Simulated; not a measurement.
# Worked example: self-consistent single point of Rb2Te (Fm-3m, 3 atoms in the cell) in the unnamed code

Computed with LDA (PW92), PAW files made with PBE (plane waves; the unnamed code).

Input as run:

Unnamed-code input:
```yaml
crystal:
  lattice:
    - [0.000000, 4.281105, 4.281105]
    - [4.281105, 0.000000, 4.281105]
    - [4.281105, 4.281105, 0.000000]
  atoms:
    - { symbol: Rb, position: [0.250000, 0.250000, 0.250000] }
    - { symbol: Rb, position: [0.750000, 0.750000, 0.750000] }
    - { symbol: Te, position: [0.000000, 0.000000, 0.000000] }
basis:
  ecutwfc: 420.0
kpoints:
  mp_grid: { grid: [6, 6, 6] }
hamiltonian:
  xc: lda
  pseudopotentials: { paw: { folder: ./paw }, kind: paw }
scf:
  occupations: { method: fermi_dirac, width: 0.02 }
output:
  forces: true
  eigenvalues: true
  stress: true
```

Output, abridged:

```
WARN dft: RAYON_NUM_THREADS=1 ignored (pool sized by the plan → 1); use --threads N
Pseudopotentials: kind: paw
Pseudopotential: Rb, paw, valence charge 9
Pseudopotential: Te, paw, valence charge 16
Crystal: 3 atoms, lattice volume = 156.927 Å³
Basis set: ecut = 420 eV, 3119 PW (Γ)
Bands: 21, of which v1, the nominal top of the filled ones, is band 17 counted from 1 (16 counted from 0)
Symmetry: 48 space group operations
Space group: Fm-3m (ITA 225), of the structure as read, at distance tolerance 5.4e-5 Å
k-points: 16 of 216
PAW frozen core: Rb, regenerated for the run's functional, and the local potential with it
PAW frozen core: Te, regenerated for the run's functional, and the local potential with it
Initial density: superposition of atomic densities (chi_scale 0.1, normalization cell, long waves kept (reshape's long-wave potential 0.00 eV rms))
Initial wavefunctions: pseudopotential atomic-orbital guess
Eigensolver: davidson
Functional: x = slater, c = lda
SCF iter   1: F=—  HF=-13172.477642 eV  |F-HF|=—  |Δ(HF+E_count)|=         —  Δρ=2.55e-2  dr2=1.81e0  ethr=3.10e-3  ⟨swp⟩=7.2  Hψ=1781  notcnv=0
all-band conjugate gradients solve this SCF's bands
preconditioner: auto → Resta (q_TF=auto, 2.114 Å⁻¹)
SCF iter   2: F=—  HF=-13171.835093 eV  |F-HF|=—  |Δ(HF+E_count)|=   6.43e-1  Δρ=8.11e-3  dr2=1.90e-1  ethr=3.10e-3  ⟨swp⟩=3.0  Hψ=862  notcnv=0
SCF iter   3: F=—  HF=-13171.800113 eV  |F-HF|=—  |Δ(HF+E_count)|=   3.50e-2  Δρ=3.54e-3  dr2=4.67e-2  ethr=5.57e-4  ⟨swp⟩=3.0  Hψ=560  notcnv=0
SCF iter   4: F=—  HF=-13171.798801 eV  |F-HF|=—  |Δ(HF+E_count)|=   1.31e-3  Δρ=5.66e-4  dr2=1.56e-3  ethr=1.37e-4  ⟨swp⟩=2.6  Hψ=497  notcnv=0
SCF iter   5: F=—  HF=-13171.799562 eV  |F-HF|=—  |Δ(HF+E_count)|=   7.61e-4  Δρ=1.91e-4  dr2=1.20e-4  ethr=4.58e-6  ⟨swp⟩=2.3  Hψ=496  notcnv=0
SCF iter   6: F=—  HF=-13171.799760 eV  |F-HF|=—  |Δ(HF+E_count)|=   1.98e-4  Δρ=2.95e-5  dr2=2.44e-6  ethr=3.52e-7  ⟨swp⟩=2.5  Hψ=518  notcnv=0
SCF iter   7: F=—  HF=-13171.799816 eV  |F-HF|=—  |Δ(HF+E_count)|=   5.66e-5  Δρ=9.11e-6  dr2=1.16e-7  ethr=7.19e-9  ⟨swp⟩=2.0  Hψ=608  notcnv=0
SCF iter   8: F=-13171.799817 eV  HF=-13171.799817 eV  |F-HF|=2.27e-9  |Δ(HF+E_count)|=   2.00e-7  Δρ=1.17e-6  dr2=3.98e-9  ethr=2.94e-10  ⟨swp⟩=7.3  Hψ=1766  notcnv=0
SCF 1 converged in 8 iterations: F = -13171.799817 eV  dr2 = 3.98e-9
SCF converged after 8 iterations
Free energy (F): -13171.799817 eV
Harris-Foulkes:  -13171.799817 eV  (|F-HF|=2.27e-9)
Internal energy: -13171.799817 eV  (E = F + TS)
E sigma→0 (E₀):  -13171.799817 eV
Fermi energy:    3.366609 eV
--- Per-component energies (eV) ---
  E_band       = -507.126365
  E_kinetic    = 535.155035
  E_local      = -3495.235945  (includes V_loc(G=0)·N_el)
  E_nonlocal   = 456.523827
  E_hartree    = 1422.331897
  E_xc         = -366.423827
  E_vxc        = -359.083190  (∫ρ·V_xc dr)
  E_paw        = -9576.977907  (= ΣΔE_a)
  E_vpaw       = -489.147212  (= ΣTr[D̂ρ^β])
  E_aug_tail   = 0.000027  (compensation charges beyond the density's cutoff)
  E_ewald      = -2148.394083
  E_core_change = 1.221160  (= ΣΔE_core)
  E_smearing   = -0.000000  (= −TS)
  E_closure    = -0.000000  (closes the sum)
  Σ components = -13171.799817   (vs F -13171.799817, Δ=0.00e0)
--- Forces (eV/Å), atoms counted from 1 ---
  atom   1  Rb    -0.00000000     0.00000000    -0.00000000
   [... zero for the other atoms too ...]
  max |Σ_I F_I| component: 3.70e-17 eV/Å
--- Stress (GPa, compression-positive) ---
       -1.255521       0.000000       0.000000
        0.000000      -1.255521       0.000000
       -0.000000       0.000000      -1.255521
  P = ⅓ Tr σ = -1.2555 GPa (-12.555 kbar)
  The stress holds the Pulay correction. Without it, at fixed plane waves, as pw.x and ABINIT print it: P = -1.2645 GPa
--- Band table (eV; the first three rows and the last of 16) ---
  k-point 0: bands = ["-31.7199", "-31.7199", "-31.7199", "-31.7167", "-31.7167", "-23.8799", "-23.8427", "-8.0668", "-8.0668", "-8.0668", "-7.8841", "-7.8841", "-7.8841", "-6.1376", "2.3030", "2.3030", "2.3030", "4.1549", "6.7583", "6.7583", "8.7082"]
  k-point 1: bands = ["-31.7199", "-31.7199", "-31.7199", "-31.7167", "-31.7167", "-23.8773", "-23.8451", "-8.0636", "-8.0562", "-8.0562", "-7.9258", "-7.8978", "-7.8978", "-6.0838", "2.1214", "2.3339", "2.3339", "4.6661", "6.7976", "6.7976", "8.1072"]
  k-point 2: bands = ["-31.7199", "-31.7199", "-31.7199", "-31.7167", "-31.7167", "-23.8704", "-23.8517", "-8.0739", "-8.0260", "-8.0260", "-7.9844", "-7.9342", "-7.9342", "-5.9857", "1.9337", "2.3968", "2.3968", "5.5467", "6.9403", "6.9403", "7.1181"]
  k-point 15: bands = ["-31.7199", "-31.7199", "-31.7199", "-31.7167", "-31.7167", "-23.8639", "-23.8577", "-8.2471", "-8.1284", "-8.0520", "-7.9218", "-7.8486", "-7.8369", "-5.8978", "1.8938", "2.2887", "2.4993", "5.4714", "6.5707", "7.2701", "7.9256"]
```

The run converged in 8 iterations.

The starting cell comes from a database of computed structures (which also holds hypothetical and non-ambient phases and stackings), without a prior relaxation at this level. Spin-orbit coupling is off. The unnamed code's pressure includes its estimate of the finite-basis (Pulay) stress.
